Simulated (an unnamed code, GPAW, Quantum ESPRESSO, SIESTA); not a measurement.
**CdSe (P6_3mc, 8 atoms in the cell) computed with different codes at matched settings**

Self-consistent single point.

```
CdSe
1.0
    4.40678     0.00000     0.00000
   -2.20339     3.81638     0.00000
    0.00000     0.00000    14.42666
Cd Se
4 4
Direct
  0.00000   0.00000   0.00000
  0.00000   0.00000   0.50000
  0.66667   0.33333   0.75018
  0.33333   0.66667   0.25018
  0.00000   0.00000   0.81216
  0.00000   0.00000   0.31216
  0.66667   0.33333   0.56329
  0.33333   0.66667   0.06329
```

Shared settings, as the unnamed code writes them: kpoints.mp_grid.grid = 5 5 2; scf.occupations.method = fermi_dirac; scf.occupations.width = 0.1 eV. Potentials and cutoffs stand in the table.

| code | model | pressure (GPa) | largest force (eV/Å) | cutoff |
|---|---|---|---|---|
| Quantum ESPRESSO | PBE, GBRV 1.5 ultrasoft (PBE) pseudopotentials | -0.82 | 0.074 | 40 Ry |
| unnamed code | PBE, default PAW files | -0.83 | 0.074 | 420 eV |
| GPAW | PBE, GPAW PAW datasets PBE (gpaw-data 1.0.1) | -0.98 | 0.072 | 600 eV |
| SIESTA | GGA PBE, numerical atomic orbitals DZP, PseudoDojo PBE standard norm-conserving potentials (rewritten from UPF to PSML) | -2.00 | – | grid 300 Ry |

A dash marks a value that a program does not give, or that is left out as unsure.

The spread over the programs that give each value: pressure within 1.18 GPa; largest force within 0.002 eV/Å.

SIESTA uses small atom-centred bases, whose incompleteness enters pressures, forces and empty levels differently from a plane-wave cutoff. The unnamed code's pressure is given at a fixed set of plane waves, as the other plane-wave codes print theirs; with its correction for the finite basis it is -0.80 GPa. In the pressure, SIESTA (by 1.17) lies more than 1 GPa from the median of the plane-wave programs.

On the base mesh (4 4 1) the same programs gave: the unnamed code pressure -0.76 GPa, gap on the mesh 0.463 eV; Quantum ESPRESSO pressure -0.75 GPa; GPAW pressure -0.92 GPa; SIESTA pressure -1.96 GPa, gap on the mesh 0.642 eV.

The starting cell was generated: these elements placed on a structure prototype, without a prior relaxation; it need not be a known phase or ordering of this composition. Its lattice was rescaled by a random factor within 2.5 % of one.

Left out of this page: CP2K (on another mesh).

Keys are those of the unnamed code.
